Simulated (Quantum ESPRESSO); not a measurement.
Quantum ESPRESSO is run on ZnCu2SnS4 (Pmn2_1, 16 atoms in the cell), and the run fails. The aim is a self-consistent single point with DFT, LDA (PZ), plane waves, PSlibrary PAW (LDA) pseudopotentials.

Cell that was meant: a = 7.7276 Å, b = 6.6883 Å, c = 6.3747 Å, α = 90.00°, β = 90.00°, γ = 90.00°.

Part of the input:

```fortran
Zn    65.3800  Zn.pz-dn-kjpaw_psl.1.0.0.UPF
Cu    63.5460  Cu.pz-dn-kjpaw_psl.1.0.0.UPF
Sn   118.7100  Sn.pz-dn-kjpaw_psl.1.0.0.UPF
S     32.0600  S.pbe.UPF
ATOMIC_POSITIONS alat
Zn    0.5000000000    0.7273567418    0.4130761566
Zn    0.0000000000    0.1381526013    0.0006104492
```

Output (repeated stretches shortened):

```
 %%%%%%%%%%%%%%%%%%%%%%%%%%%%%%%%%%%%%%%%%%%%%%%%%%%%%%%%%%%%%%%%%%%%%%%%%%%%%%
     Error in routine readpp (1):
     file ./S.pbe.UPF not found
 %%%%%%%%%%%%%%%%%%%%%%%%%%%%%%%%%%%%%%%%%%%%%%%%%%%%%%%%%%%%%%%%%%%%%%%%%%%%%%

     stopping ...
```

Problem. Read the log: what does the program object to, and what is the fix?

Solution. The fault is a potential or basis that cannot be found. The input names a file or set that is not where the program looks, or that does not exist under that name. To fix it, name an LDA (PZ) potential for S that is in place, as for the other elements. Supplying a PBE file under the present name would not fit the LDA run that is meant. The program stopped before any SCF iteration.

The sound input it was made from differs as follows (other fixes are possible):
```diff
-S     32.0600  S.pbe.UPF
+S     32.0600  S.pz-n-kjpaw_psl.1.0.0.UPF
```

With that input, the run converged in 15 iterations: free energy E − TS -36496.0634 eV; Fermi level (on the code's own zero) 6.72 eV; pressure -6.90 GPa; largest force (vector length) 0.213 eV/Å (DFT, LDA (PZ), plane waves, PSlibrary PAW (LDA) pseudopotentials).

On the sound input: the starting cell comes from a database of computed structures (which also holds hypothetical and non-ambient phases and stackings), without a prior relaxation at this level. Spin polarisation is off. With a pressure of about -7 GPa the cell is away from its equilibrium volume at this level. The run gives no clean gap (levels at the Fermi energy touch, overlap or are partly filled at this smearing), which alone does not show that the compound is a metal.
